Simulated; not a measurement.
An input (r2SCAN (PAW; 500 eV plane waves; no spin-orbit coupling), earlier PAW set):

Input:
```yaml
crystal:
  lattice:
    - [4.6109231796, 0, 0]
    - [0, 4.6109231796, 0]
    - [2.3054615898, -2.3054615898, 3.2963791304]
  atoms:
    - { symbol: Sn, position: [0.5, 0.5, 1] }
    - { symbol: Sn, position: [0.25, 0.25, 0.5] }
basis: { ecutwfc: 500, ecutrho_ratio: 4, xc_grid: 4, fft_grid_basis: typed }
kpoints: { mp_grid: { grid: [12, 12, 12] } }
hamiltonian:
  xc: r2scan
  dispersion: none
  pseudopotentials: { paw: { folder: ./paw }, kind: paw }
scf: { occupations: { method: fermi_dirac, width: 0.05 } }
relax: { f_tol: 0.005, max_steps: 50, cell: { stress_tol: 0.01, fix: [a, b, gamma] } }
output: { forces: true, stress: true }
checkpoint: { write: state.ck, write_every: 1000 }
```

Q: Which symmetry and how many k-points will the program report, and about how many plane waves at Γ?

A: Space group I41/amd (ITA 141) with 16 operations, k-points 163 of 1728, and 1809 plane waves at Γ.

Q: And the final pressure?

A: 0.34 GPa (compression positive).

The cells carry an imposed strain or load. No phonon test of stability was made. The cell was made from Sn in the diamond structure (space group Fd-3m, No. 227) by this change: biaxial strain −0.73 %, plane normal [001], relaxed out of plane.
